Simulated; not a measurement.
# One base run on SiSe2 (Ibam, 6 atoms in the cell) and variants with one or two settings moved

```
SiSe2
1.0
   -3.41530     4.83272     3.00297
    3.41530    -4.83272     3.00297
    3.41530     4.83272    -3.00297
Si Se
2 4
Direct
  0.75000   0.75000   0.00000
  0.25000   0.25000   0.00000
  0.37364   0.68927   0.06291
  0.62636   0.31073   0.93709
  0.12636   0.18927   0.31563
  0.87364   0.81073   0.68437
```

Base run A: PBE0, default PAW files made with PBE run with an electronic-structure code, self-consistent single point.

Its settings: basis.ecutwfc = 420 eV; kpoints.mp_grid.grid = 3 3 3; hamiltonian.xc = pbe0; hamiltonian.pseudopotentials = {kind: paw} (the program's default PAW files); scf.occupations.method = fermi_dirac; scf.occupations.width = 0.05 eV.

The starting cell comes from a database of computed structures (which also holds hypothetical and non-ambient phases and stackings), without a prior relaxation at this level. Its lattice was rescaled by a random factor within 2.5 % of one. The program's pressure includes its estimate of the finite-basis (Pulay) stress. Another mesh or the band path of this cell gives a smaller gap, so this value is not converged in the mesh.

ΔF is the free energy per atom less that of run A. A dash stands where there is no value to compare (another energy zero or no entropy term, no result, no spin, no clean gap, or a mesh too coarse for one). Absolute energies have different zeros for different potentials, functionals, Hubbard and dispersion terms and are not compared across them.

Run A gave: pressure (GPa) -2.79; largest force (eV/Å) 0.912; gap on the mesh (eV) 3.848.

Runs:
- B: hamiltonian.xc: pbe0 → pbe [PBE]
- C: hamiltonian.xc: pbe0 → hse06 [HSE06]
- D: scf.convergence.dr2_threshold: default (1e-07 eV) → 1e-12 eV
- E: scf.self_checks: default → high
- F: scf.mixing.algorithm: default (the program chose MSR1) → msr1; scf.mixing.ndim: default → 1
- G: scf.exx.singularity: default → gygi_baldereschi

What does run B change against A?

The pressure goes from -2.79 to -1.21 GPa, the largest force goes from 0.912 to 0.430 eV/Å and the gap on the mesh goes from 3.848 to 2.133 eV.

What does run C change against A?

The pressure moves little (-2.79 to -2.72 GPa), the largest force goes from 0.912 to 0.894 eV/Å and the gap on the mesh goes from 3.848 to 3.119 eV.

What does run G change against A?

The pressure hardly changes (-2.79 to -2.83 GPa), the largest force moves little (0.912 to 0.904 eV/Å) and the gap on the mesh goes from 3.848 to 3.863 eV.

```csv
run,ΔF (meV/atom),pressure (GPa),largest force (eV/Å),gap on the mesh (eV)
A,0.00,-2.79,0.912,3.848
B,–,-1.21,0.430,2.133
C,–,-2.72,0.894,3.119
D,0.00,-2.79,0.912,3.848
E,0.00,-2.79,0.912,3.848
F,0.00,-2.79,0.912,3.848
G,–,-2.83,0.904,3.863
```

Keys are those of the program.
